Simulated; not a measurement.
The starting structures come from a database of crystals and need not be the phases stable at ambient conditions.

 Where the default PAW files enter, the runs use the earlier of the program's two default sets.

By LDA and PBEsol, the system below comes out a metal.

Consider the following.

```
CELL_PARAMETERS angstrom
      3.76823     0.00000     0.00000
      0.00000     5.22345     0.00000
      0.00000     0.00000     6.86240
ATOMIC_POSITIONS crystal
  Hf 0.75000 0.62561 0.67514
  Hf 0.25000 0.37439 0.32486
  Hf 0.25000 0.12561 0.82486
  Hf 0.75000 0.87439 0.17514
  Si 0.75000 0.13913 0.54312
  Si 0.25000 0.86087 0.45688
  Si 0.25000 0.63913 0.95688
  Si 0.75000 0.36087 0.04312
```

Space group of this cell: Pnma. The cell is taken as given; by PBEsol its mean pressure is -2.0 GPa.

The current runs along the normal of the first two printed vectors. All runs by the program, plane waves and PAW, without spin-orbit coupling; the base is PBEsol.

| run | mean pressure (GPa) | G/A, both spins (10¹⁵ S/m²) |
|---|---|---|
| base | -2.0 | 0.24 |
| all lengths scaled by 0.98 | 8.5 | 0.26 |
| all lengths scaled by 1.02 | -9.9 | 0.24 |
| lda in place of pbesol | -5.7 | 0.24 |
| lengths across the current scaled by 0.98, ions clamped | 4.9 | 0.25 |
| lengths across the current scaled by 1.02, ions clamped | -7.5 | ___ |
| lengths along the current scaled by 0.97, ions clamped | 2.9 | 0.25 |
| lengths along the current scaled by 1.03, ions clamped | -6.0 | 0.24 |

Complete the blanks.


- lengths across the current scaled by 1.02, ions clamped, G/A, both spins (10¹⁵ S/m²): 0.23
